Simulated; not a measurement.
System: Al vacancy in TiAl (P4/mmm) (neutral cell). The step: a nearby Al atom hops onto the vacant site; the atom moves 2.87 Å along (0.00, -1.02, 0.00) of the unit cell; the moving atom starts with neighbours Al at 2.78, 2 Al at 2.82; 8 Ti at 2.87 Å and ends with Al at 2.78, 2 Al at 2.82; 8 Ti at 2.87 Å. DFT values are from the program (plane-wave PAW, 420 eV unless said) in a cell of 36 host sites, spin-restricted, static, with no finite-size correction. Forms of the defect that were not tried may lie lower. For the PBE band: the saddle point's order was not checked, and it lies on a symmetry element of the cell, where a band can be held.

```json
[
 {"Level": "CHGNet universal potential (has no charge state), its own band", "Forward barrier (eV)": "0.77", "Cost of the band or of the saddle's single point": "-"},
 {"Level": "PBE, a 2×2×2 k-point mesh shifted by half a step, band relaxed", "Forward barrier (eV)": "1.24", "Cost of the band or of the saddle's single point": "roughly 8 core-minutes"},
 {"Level": "PBE, a 4×4×4 k-point mesh shifted by half a step, same geometries", "Forward barrier (eV)": "1.14", "Cost of the band or of the saddle's single point": "roughly 3 core-minutes"},
 {"Level": "r2SCAN at 500 eV, a 2×2×2 k-point mesh shifted by half a step, same geometries", "Forward barrier (eV)": "(withheld)", "Cost of the band or of the saddle's single point": "very roughly 100 core-seconds"}
]
```

### Question
Fill in the missing entries.

### Answer

- r2SCAN at 500 eV, a 2×2×2 k-point mesh shifted by half a step, same geometries, Forward barrier (eV): 1.44

The program is a code for electronic structure.
